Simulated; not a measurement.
Cell and atoms of liquid or glassy (it is in mid-quench) Si₃₂O₃₂: The frame is taken from the quench, at a set temperature of 1440 K (mean kinetic temperature of the ramp that ends there 1502 K), run with the CHGNet potential and a short-range wall. O atoms were pushed apart under 1.9 Å during the dynamics, to hinder bonds among them. The volume is set by the preparation, not predicted. It is a model cell: composition and starting density were chosen by hand, and all elements were melted together. Formal charges leave 64 electrons over. Levels lie close to the Fermi energy in this frame, and no moments were tried. The stretch lasted under a few ps.

```
OSi
1.0
   10.17302     0.00000     0.00000
    0.00000    10.17302     0.00000
    0.00000     0.00000    10.17302
Si O
32 32
Direct
  0.38033   0.07366   0.85824
  0.73620   0.17803   0.94281
  0.18618   0.32431   0.27616
  0.97765   0.87519   0.98900
  0.41733   0.61186   0.00028
  0.77661   0.93861   0.94190
  0.13259   0.48122   0.52121
  0.66594   0.29996   0.31577
  0.23920   0.03634   0.07485
  0.67688   0.46822   0.04322
  0.50350   0.88412   0.74686
  0.93092   0.26123   0.97950
  0.15727   0.93760   0.62766
  0.39714   0.25378   0.66449
  0.79360   0.82266   0.45222
  0.39859   0.30241   0.04742
  0.34973   0.73788   0.19049
  0.89554   0.14463   0.21782
  0.65538   0.35866   0.60742
  0.13780   0.62950   0.25703
  0.49216   0.84560   0.39912
  0.32358   0.66670   0.71064
  0.14091   0.26826   0.64896
  0.88813   0.68752   0.15745
  0.07132   0.34730   0.84421
  0.65625   0.76975   0.88184
  0.83701   0.60042   0.66649
  0.02997   0.65824   0.80441
  0.97798   0.11220   0.67245
  0.41932   0.15069   0.39108
  0.76331   0.10937   0.71329
  0.08255   0.76750   0.43780
  0.21680   0.04137   0.91775
  0.18557   0.47147   0.34403
  0.00467   0.57202   0.18575
  0.55258   0.21152   0.32003
  0.55237   0.68226   0.95126
  0.29666   0.88809   0.11598
  0.44406   0.00165   0.33250
  0.65227   0.85845   0.41026
  0.65386   0.38845   0.19170
  0.45326   0.13093   0.54775
  0.27343   0.22845   0.39147
  0.31455   0.61898   0.87523
  0.78726   0.69970   0.54764
  0.48873   0.75074   0.26937
  0.25697   0.30252   0.13926
  0.44656   0.75727   0.65004
  0.51121   0.42291   0.66864
  0.09050   0.50875   0.86612
  0.03889   0.26672   0.28686
  0.21461   0.79833   0.70401
  0.66973   0.19498   0.62176
  0.79264   0.19502   0.32393
  0.26123   0.57588   0.59136
  0.77779   0.45344   0.64460
  0.07221   0.98499   0.10242
  0.85405   0.75128   0.30924
  0.65604   0.37733   0.44527
  0.73169   0.65578   0.79031
  0.16249   0.90099   0.46030
  0.77266   0.61475   0.10065
  0.07297   0.75066   0.95208
  0.44253   0.45240   0.04888
```

These are PBE, scalar-relativistic without spin-orbit coupling (plane waves to 420 eV, PAW) values and carry that method's errors. Sampling: the zone centre alone; Fermi-Dirac width 0.1 eV; no spin polarisation. One k-point is coarse where levels lie close to the Fermi energy, as here: forces can move by some tenths of an eV/Å on a denser mesh.

**Question.** What static pressure (without the ions' kinetic part) does the frame have on this sampling and cutoff?

**Answer.** 0.52 GPa

**Question.** Give the DFT forces beside those of the CHGNet potential, and the mean absolute difference of the components.

**Answer.** 
```csv
atom,Fx,Fy,Fz,Fx CHGNet,Fy CHGNet,Fz CHGNet
Si1,-0.81,0.26,-0.51,-1.06,-0.20,-0.29
Si2,-1.79,-1.16,-0.97,-0.61,-1.01,-0.51
Si3,-1.18,-4.21,2.10,-1.21,-2.60,2.00
Si4,1.91,0.94,4.10,1.65,0.43,3.08
Si5,-1.04,0.67,1.10,-0.83,0.44,-0.09
Si6,0.42,2.12,0.12,-0.08,1.28,0.30
Si7,0.03,1.42,1.39,0.80,0.32,0.89
Si8,5.41,1.05,-0.05,4.88,1.04,-0.13
Si9,-1.73,-2.56,2.15,-2.27,-2.88,1.56
Si10,2.20,-0.21,1.50,1.67,0.24,1.29
Si11,0.51,0.92,-0.37,0.09,-0.01,-0.21
Si12,0.01,-0.47,0.89,0.01,-0.22,1.03
Si13,0.69,0.31,0.48,0.32,-0.56,-0.10
Si14,0.04,-1.06,-0.07,0.41,-0.36,-0.22
Si15,4.25,-0.65,-1.59,2.66,-0.58,-1.42
Si16,-1.17,-2.95,-0.42,-0.87,-2.26,-0.11
Si17,-1.68,1.27,-4.09,-1.28,1.08,-1.80
Si18,2.91,0.89,-0.41,2.40,1.42,-0.04
Si19,-1.47,1.32,-1.60,-1.74,1.14,-0.62
Si20,1.06,0.22,1.00,0.49,-0.12,0.58
Si21,-0.49,3.23,-0.07,0.02,2.66,-1.02
Si22,-1.32,1.17,-0.24,-1.15,0.88,0.29
Si23,1.28,0.70,-0.74,0.44,0.54,-0.49
Si24,2.44,4.01,2.72,3.38,3.00,1.93
Si25,0.58,0.65,-0.56,0.35,0.77,0.19
Si26,1.59,-0.03,-3.51,1.13,0.85,-2.60
Si27,-2.12,1.52,1.04,-1.46,0.84,0.94
Si28,1.60,-0.67,2.07,1.11,-0.37,1.87
Si29,1.92,-1.08,0.34,1.01,-0.33,-0.36
Si30,0.87,-1.50,-0.10,0.84,-0.95,-0.14
Si31,-0.49,-1.40,2.44,0.41,-0.73,1.23
Si32,-2.79,-1.65,0.19,-0.70,-1.03,-0.54
O33,1.93,0.74,-3.37,2.58,0.81,-2.40
O34,0.37,2.06,0.23,0.57,0.99,0.25
O35,0.92,0.44,-0.13,0.14,0.51,-0.07
O36,-8.26,-4.51,-0.40,-7.33,-4.12,-0.14
O37,-1.93,-2.23,2.22,-1.51,-1.60,1.85
O38,1.70,-2.97,1.46,1.29,-1.08,0.58
O39,-0.72,-1.66,0.80,-0.66,-1.77,0.87
O40,-2.26,1.46,0.02,-2.39,1.04,-0.04
O41,0.85,2.37,-2.95,0.67,2.03,-2.58
O42,-1.55,2.47,1.57,-1.34,1.94,1.34
O43,1.07,0.61,-1.82,1.09,0.28,-1.50
O44,1.07,0.31,-2.74,1.02,0.29,-1.90
O45,0.25,-2.14,1.95,0.15,-1.18,1.01
O46,-0.81,-0.93,-0.58,-0.31,-0.49,-0.38
O47,1.07,1.32,-1.13,0.89,0.83,-1.09
O48,0.26,-0.98,1.42,0.21,-0.43,1.33
O49,0.41,-3.81,-0.63,0.98,-3.18,-0.85
O50,-1.17,1.80,-0.84,-0.75,0.77,-0.66
O51,-0.48,-0.51,-0.80,-0.74,-0.89,-0.95
O52,-1.04,-0.36,0.55,-0.80,-0.12,0.47
O53,-0.30,2.59,-0.68,0.02,1.68,-0.03
O54,-0.88,1.17,0.33,-0.37,0.52,0.03
O55,0.00,-1.11,0.33,-0.32,-0.93,0.07
O56,0.79,-0.54,0.70,0.61,-0.44,0.46
O57,-0.97,-0.62,-1.54,-0.86,-0.55,-1.11
O58,0.73,0.01,-0.43,0.16,0.21,-0.28
O59,0.24,2.49,3.61,0.37,2.22,2.89
O60,1.04,0.16,-0.17,0.67,0.14,-0.13
O61,1.16,1.07,0.60,0.24,1.07,0.66
O62,-4.72,-3.74,-2.45,-4.46,-3.33,-1.98
O63,-0.43,-1.40,-2.74,-0.83,-0.64,-1.84
O64,0.02,3.34,-0.69,0.20,2.74,-0.36
```
(forces in eV/Å)
Mean absolute difference 0.461 eV/Å against an r.m.s. DFT component of 1.80 eV/Å.
